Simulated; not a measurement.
MgSe (model structure, started from the tenorite type, Fm-3m, No. 225, 4 atoms in the cell) was calculated with PBEsol (plane waves, PAW).

Numerical settings: plane-wave cutoff 500 eV, 10×10×6 k mesh (along the axes of the cell as run), Fermi–Dirac smearing 0.05 eV, scalar-relativistic PAW data made under PBE.

Cell (relaxed at this level):

```cif
data_Mg4Se4
_chemical_formula_sum 'Mg4 Se4'
_space_group_name_H-M_alt 'Fm-3m'
_space_group_IT_number 225
_space_group_name_Hall '-F 4 2 3'
_cell_length_a 5.44958
_cell_length_b 5.44958
_cell_length_c 5.44958
_cell_angle_alpha 90.000
_cell_angle_beta 90.000
_cell_angle_gamma 90.000
loop_
_atom_site_label
_atom_site_type_symbol
_atom_site_symmetry_multiplicity
_atom_site_Wyckoff_symbol
_atom_site_fract_x
_atom_site_fract_y
_atom_site_fract_z
_atom_site_occupancy
Mg1 Mg 4 a 0.00000 0.00000 0.00000 1
Se1 Se 4 b 0.50000 0.50000 0.50000 1
```
(The calculation used a cell of 4 atoms; values per cell refer to that cell.)

Task: Estimate the band gap that the calculation returns.

Result: 
band gap: 1.78 eV (on the SCF k mesh)

Spin–orbit coupling is not included.

The computed numbers hold no vibrational or temperature effects.

A model structure was made by putting elements into a prototype or built by hand; here it ended with the formula and space group of a phase in our tables.
